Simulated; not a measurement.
Consider a 20-atom cell of (Ga,Al)2O3 started in the beta-gallia structure, site fractions Ga 0.375, Al 0.625, short-range order 0.00 in the first shell of the mixed sites (0 is random, a negative value favours unlike neighbours), space group Pm at the end. Its start:

```
CELL_PARAMETERS angstrom
      0.00000    -2.98585     0.00000
     11.75997     0.00000    -2.91757
     -0.00429     0.00000     5.74894
ATOMIC_POSITIONS crystal
  Ga 0.00000 0.09225 0.79861
  Al 0.50000 0.58594 0.79071
  Ga 0.00000 0.91119 0.20557
  Al 0.50000 0.40502 0.19932
  Ga 0.00000 0.65340 0.31178
  Al 0.50000 0.16347 0.32215
  Al 0.00000 0.34379 0.68330
  Al 0.50000 0.83911 0.68319
  O  0.00000 0.16828 0.11833
  O  0.50000 0.65787 0.09819
  O  0.00000 0.83715 0.88598
  O  0.50000 0.34191 0.88662
  O  0.00000 0.17910 0.56461
  O  0.50000 0.67211 0.57402
  O  0.00000 0.82668 0.44286
  O  0.50000 0.32807 0.43504
  O  0.00000 0.48681 0.25227
  O  0.50000 0.00497 0.26214
  O  0.00000 0.50363 0.74239
  O  0.50000 0.99925 0.74291
```

The mixing enthalpy is taken against the end members in the beta-gallia type (which need not be the stable form of Al2O3), relaxed in the same cell and mesh.

Computed with PBE (plane waves to 420 eV, PAW). Spin–orbit coupling is left out; PBE gaps are too small against experiment. Its k-point mesh 7×2×4, Fermi–Dirac width 0.01 eV.

| end member | weight | volume per atom (Å³) |
|---|---|---|
| Ga2O3 | 0.375 | 10.96 |
| Al2O3 | 0.625 | 9.65 |

Problem. Predict the alloy's volume, bond lengths, mixing enthalpy and gap.

Solution. 
| Item | Result |
|---|---|
| volume per atom | 10.11 Å³ |
| Al–O bonds | 1.900 Å on average, from 1.774 to 2.046 (26) |
| Ga–O bonds | 1.927 Å on average, from 1.848 to 2.092 (14) |
| mixing enthalpy per site of the mixed sublattice | 7 meV |
| departure of the mean lattice parameter from Vegard's line | under 0.15 %, inside the noise of the relaxations |
| PBE gap over the mesh and listed points off it | 3.25 eV |
